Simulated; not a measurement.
Consider the formation energy of GaSb (Imm2) from the elements. Reaction: Ga (Cmce) + Sb (R-3m) → GaSb (Imm2). A negative value means that the right-hand side lies lower. The value is per atom of the solid.

GaSb (Imm2), 4 atoms in the cell, strained: lattice held at the given values, k-point mesh 5×7×7 on the run's own vectors.
```
CELL_PARAMETERS angstrom
      6.35072     0.00000     0.00000
      0.00000     4.49064     0.00000
      0.00000     0.00000     4.21888
ATOMIC_POSITIONS crystal
  Ga 0.99558 0.00000 0.00000
  Sb 0.75442 0.50000 0.00000
  Ga 0.49558 0.50000 0.50000
  Sb 0.25442 0.00000 0.50000
```

Ga (Cmce), 4 atoms in the cell, k-point mesh 16×16×14 on the run's own vectors. Conventional cell: a = 4.512 Å, b = 7.630 Å, c = 4.507 Å, α = 90.00°, β = 90.00°, γ = 90.00°.

Sb (R-3m), 2 atoms in the cell, k-point mesh 10×10×10 on the run's own vectors. Conventional cell: a = 4.3241 Å, b = 4.3241 Å, c = 11.0498 Å, α = 90.00°, β = 90.00°, γ = 120.00°.

All numbers come from an electronic-structure code, plane waves with PAW, the program's default PAW set, cutoff 420 eV, 500 eV for r2SCAN. The structures are at rest with PBE+D3(BJ), within the held lattices; other levels are single points on them. HSE06 runs on coarser k-point meshes, mended by the PBE difference between the two meshes. Some cells are metallic or hold partly filled levels, where a hybrid on a coarse mesh is less sure. Neutral cells; Fermi-Dirac smearing of at most 0.10 eV in the solids, energies taken to zero width. The lattices are those relaxed with PBE+D3(BJ) or held as stated, so at other levels the solids can be strained, which adds to the spread. A dispersion term (D3(BJ), or D4 for r2SCAN) was computed beside these levels and is taken off wherever the name lacks it. No zero-point or thermal terms. Spin-orbit coupling is left out.

Question: Predict the value from r2SCAN+D4.

Answer: -0.19 eV/atom, for Ga (Cmce) + Sb (R-3m) → GaSb (Imm2).

Question: What do the other levels give, and how wide is the spread?

Answer: 
| Functional | value (eV/atom) | less r2SCAN+D4 |
|---|---|---|
| PBE | -0.16 | 0.03 |
| PBE+D3(BJ) | -0.08 | 0.11 |
| HSE06 | -0.23 | -0.04 |

The levels span 0.15 eV/atom, from HSE06 (-0.23) to PBE+D3(BJ) (-0.08).
